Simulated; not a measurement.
**What biaxial strain +2.50 %, plane normal [001], relaxed out of plane does to Mg2Sn**

Start from Mg₂Sn (space group Fm-3m, No. 225; a = 6.8176 Å; relaxed with 0.1 eV smearing). Axes: x, y, z lie along the cube axes.

The change: tensile biaxial strain of 2.50 % in the plane normal to [001], as in epitaxy on a mismatched substrate; the out-of-plane cell vector and the atoms relax.

The values are results of PBE, no SOC, not measurements. Settings: 15×15×15 k-points, 0.1 eV Fermi–Dirac smearing.

| quantity | base | changed | shift |
|---|---|---|---|
| volume per atom | 26.41 Å³ | 27.23 Å³ | +0.82 Å³ |
| space group | Fm-3m (No. 225) | I4/mmm (No. 139) | – |
| energy relative to the base (free energy F) | 0 meV/atom | +7.3 meV/atom | +7.3 meV/atom |
| pressure (mean of the normal stresses, compression positive) | 0.0 GPa | -1.1 GPa | -1.1 GPa |
| band gap | zero | zero | – |
| out-of-plane strain | – | -1.86 % | – |
| ratio −ε⊥/ε∥ | – | 0.74 | – |
| mean in-plane stress (compression positive) | – | -1.7 GPa | – |

Stability against distortions was not tested.
